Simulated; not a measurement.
An input (DFT with PBEsol, PAW potentials and a 420 eV plane-wave cutoff, no SOC):

Input:
```yaml
crystal:
  lattice:
    - [3.1102484764, 0, 0]
    - [1.5551242382, 2.6935541926, 0]
    - [0, 0, 3.2049210295]
  atoms:
    - { symbol: Al, position: [0, 0, 0] }
    - { symbol: B, position: [0.6666666667, 0.6666666667, 0.5] }
    - { symbol: B, position: [0.3333333333, 0.3333333333, 0.5] }
basis: { ecutwfc: 420, ecutrho_ratio: 4, xc_grid: 2, fft_grid_basis: typed }
kpoints: { mp_grid: { grid: [22, 22, 18] } }
hamiltonian:
  xc: pbesol
  dispersion: none
  pseudopotentials: { kind: paw }
scf: { occupations: { method: fermi_dirac, width: 0.1 } }
relax: { f_tol: 0.005, max_steps: 50, cell: { stress_tol: 0.01, fix: [a, b, gamma] } }
output: { forces: true, stress: true }
checkpoint: { write: state.ck, write_every: 1000 }
```

Q: Which symmetry and how many k-points will the program report, and about how many plane waves at Γ?

A: Space group P6/mmm (ITA 191) with 24 operations, k-points 520 of 8712, and 527 plane waves at Γ.

Q: And the final pressure?

A: -14.39 GPa (compression positive).

The cells carry an imposed strain or load. Stability against distortions was not tested. All final runs are without spin polarisation. The cell was made from AlB2 (space group P6/mmm, No. 191) by this change: biaxial strain +3.77 %, plane normal [001], relaxed out of plane.
